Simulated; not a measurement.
Take BeS in the zinc blende structure (space group F-43m, No. 216; a = 4.8686 Å) as the base. Axes: x, y, z lie along the cube axes.

Structures relaxed with r2SCAN/PAW, no spin-orbit coupling.

Base:

Simulated powder pattern, Cu Kα1, λ = 1.54056 Å (kinematic, ideal powder, no thermal factors, no anomalous dispersion; the 10 strongest lines at most, above 2 %, up to 2θ = 90°):

```csv
2θ (°),I/Imax (%),hkl
31.81,100,(111)
36.89,30,(200)
53.17,40,(220)
63.30,34,(311)
66.47,6.1,(222)
78.52,6.3,(400)
87.20,15,(331)
```

After one change:

Simulated powder pattern, Cu Kα1, λ = 1.54056 Å (kinematic, ideal powder, no thermal factors, no anomalous dispersion; the 10 strongest lines at most, above 2 %, up to 2θ = 90°):

| 2θ (°) | I/Imax (%) |
|---|---|
| 31.51 | 100 |
| 35.96 | 21 |
| 37.67 | 9.2 |
| 51.77 | 14 |
| 53.06 | 26 |
| 61.88 | 23 |
| 64.17 | 10 |
| 65.77 | 6.1 |
| 84.83 | 5.0 |
| 86.88 | 9.6 |

Problem. Which of these changes matches the shifts?
A) biaxial strain +0.50 %, plane normal [001], relaxed out of plane
B) biaxial strain +1.50 %, plane normal [001], relaxed out of plane
C) biaxial strain +2.50 %, plane normal [001], relaxed out of plane
D) biaxial strain +2.00 %, plane normal [001], relaxed out of plane

Solution. C, biaxial strain +2.50 %, plane normal [001], relaxed out of plane. Its volume per atom is 14.85 Å³ against 14.43 Å³, and its space group is I-4m2 (No. 119).

Whether these cells are dynamically stable was not tested.
